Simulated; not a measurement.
```yaml
crystal:
  lattice:
    - [4.04459, 0.00000, 0.00000]
    - [-2.02230, 3.50272, 0.00000]
    - [0.00000, 0.00000, 19.89817]
  atoms:
    - { symbol: Al, position: [0.00000, 0.00000, 0.00005] }
    - { symbol: As, position: [0.00000, 0.00000, 0.12510] }
    - { symbol: Al, position: [0.66667, 0.33333, 0.16665] }
    - { symbol: As, position: [0.66667, 0.33333, 0.29125] }
    - { symbol: Al, position: [0.33333, 0.66667, 0.33318] }
    - { symbol: As, position: [0.33333, 0.66667, 0.45819] }
    - { symbol: Al, position: [0.66667, 0.33333, 0.50006] }
    - { symbol: As, position: [0.66667, 0.33333, 0.62503] }
    - { symbol: Al, position: [0.33333, 0.66667, 0.66693] }
    - { symbol: As, position: [0.33333, 0.66667, 0.79194] }
    - { symbol: Al, position: [0.66667, 0.33333, 0.83351] }
    - { symbol: As, position: [0.66667, 0.33333, 0.95811] }
```

Values marked by level come from PBE (plane waves to 420 eV, PAW); HSE06 (plane waves to 420 eV, PAW). Geometries and values that name no level are of the first. No spin–orbit coupling; PBE gaps are too small against experiment. Its k-point mesh 9×9×2, Fermi–Dirac width 0.01 eV. HSE06 ran on meshes of its own (6×6×1); its conduction-band edge was read at (0.5, 0, 0.5), while PBE has its minimum near (0, 0.47, 0.34), so the HSE06 gap may come out slightly too large.

Problem. Which polytype is this, and how does it compare with the cubic form?

Solution. AlAs 6H (hchhhc), stacking ACBCBC, hexagonality 67 %, space group P3m1 (a stacking that need not occur in nature); +3.5 meV/atom against 3C, layer spacing over a = 0.8199 (ideal 0.8165), PBE gap 1.65 eV, HSE06 gap 2.33 eV.
